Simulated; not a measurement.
Worked example: self-consistent single point of MnBr₂ (P-3m1, 3 atoms in the cell) in the unnamed code.

Method of the run: LDA (PW92), PAW files made with PBE (plane waves; the unnamed code).

```xyz
3
Lattice="3.9094 0.0000 0.0000 -1.9547 3.3856 0.0000 0.0000 0.0000 6.5470" Properties=species:S:1:pos:R:3 pbc="T T T"
Mn     0.0000     0.0000     0.0000
Br     0.0000     2.2571     1.5197
Br     1.9547     1.1285     5.0272
```
Moments meant for the start (each program seeds them in its own way; μB, in the order of the atoms Mn Br Br): 4.0 0.0 0.0.

Reference input (self-consistent single point, DFT, PBEsol, plane waves, PAW files made with PBE): basis.ecutwfc = 420 eV; kpoints.mp_grid.grid = 6 6 3; hamiltonian.xc = pbesol; hamiltonian.pseudopotentials = {kind: paw} (the program's default PAW files); magnetization.spin_polarized = true; scf.occupations.method = fermi_dirac; scf.occupations.width = 0.05 eV. This run's input differs from it in these lines:

Unnamed-code input:
```diff
@@ -15,3 +15,3 @@
 hamiltonian:
-  xc: pbesol
+  xc: lda
   pseudopotentials: { paw: { folder: ./paw }, kind: paw }
```

Output, abridged:

```
SCF iter   1: F=—  HF=-9232.212277 eV  |F-HF|=—  |Δ(HF+E_count)|=         —  Δρ=8.02e-2 (↑7.82e-2 ↓8.02e-2)  dr2=3.22e1  dr2_m=4.15e-2  M=3.854 μB ∫|m|=3.855 μB  β_m=0.30  ethr=3.10e-3  ⟨swp⟩=5.9  Hψ=3217  notcnv=0
Mixer restart at iter 1: flushing history
all-band conjugate gradients solve this SCF's bands
preconditioner: auto → Kerker (q_TF=auto, 2.273 Å⁻¹)
spin=Collinear: Kerker preconditioning applied to the charge; magnetization (m = ρ↑ − ρ↓) channel mixes plain (no charge-response kernel on spin).
   [... lines left out ...]
SCF iter  10: F=—  HF=-9230.424038 eV  |F-HF|=—  |Δ(HF+E_count)|=   3.94e-6  Δρ=7.52e-6 (↑6.11e-6 ↓7.52e-6)  dr2=3.62e-7  dr2_m=2.06e-9  M=5.000 μB ∫|m|=5.001 μB  β_m=0.96  ethr=2.59e-8  ⟨swp⟩=2.2  Hψ=944  notcnv=0  defer=28
SCF iter  11: F=-9230.424038 eV  HF=-9230.424038 eV  |F-HF|=2.32e-9  |Δ(HF+E_count)|=   1.96e-7  Δρ=2.16e-6 (↑8.96e-7 ↓2.16e-6)  dr2=1.39e-8  dr2_m=6.34e-10  M=5.000 μB ∫|m|=5.001 μB  ethr=3.45e-10  ⟨swp⟩=6.3  Hψ=3019  notcnv=0
SCF 1 converged in 11 iterations: F = -9230.424038 eV  dr2 = 1.39e-8
Magnetization: 5.0000 μB (17.0000 up, 12.0000 down)
Absolute magnetization: 5.0001 μB (∫|ρ↑−ρ↓|, with the PAW one-centre terms)
Spin contamination: 0.0062 ħ² per cell (⟨S²⟩ above its minimum at these occupations)
Per-site moments (μB) at R_I (Å): [(4.412113589836759, 1.122424482110065), (0.11344129862155339, 1.122424482110065), (0.11344129862155335, 1.122424482110065)]
Free energy (F): -9230.424038 eV
Internal energy: -9230.424038 eV  (E = F + TS)
E sigma→0 (E₀):  -9230.424038 eV
Entropy (-TS):   -0.000000 eV (-0.000 meV/atom)
Fermi energy:    4.422304 eV
--- Forces (eV/Å), atoms counted from 1 ---
  atom   1  Mn     0.00000000     0.00000000     0.00000000
  atom   2  Br     0.00000000    -0.00000000    -0.53908041
  atom   3  Br    -0.00000000     0.00000000     0.53908041
--- Stress (GPa, compression-positive) ---
       -4.727586       0.000000      -0.000000
        0.000000      -4.727586      -0.000000
       -0.000000      -0.000000      -3.914823
  P = ⅓ Tr σ = -4.4567 GPa (-44.567 kbar)
  The stress holds the Pulay correction. Without it, at fixed plane waves, as pw.x and ABINIT print it: P = -4.4948 GPa
```

The run converged in 11 iterations. Against the reference run the pressure goes from -2.62 to -4.46 GPa, the largest force goes from 0.374 to 0.539 eV/Å and the size of the net moment stays at 1.67 μB/atom.

The starting cell comes from a database of computed structures (which also holds hypothetical and non-ambient phases and stackings), without a prior relaxation at this level. Its lattice was rescaled by a random factor within 2.5 % of one. With one magnetic atom in the cell only a parallel order is possible. With a pressure of about -4 GPa the cell is away from its equilibrium volume at this level. The unnamed code's pressure includes its estimate of the finite-basis (Pulay) stress.
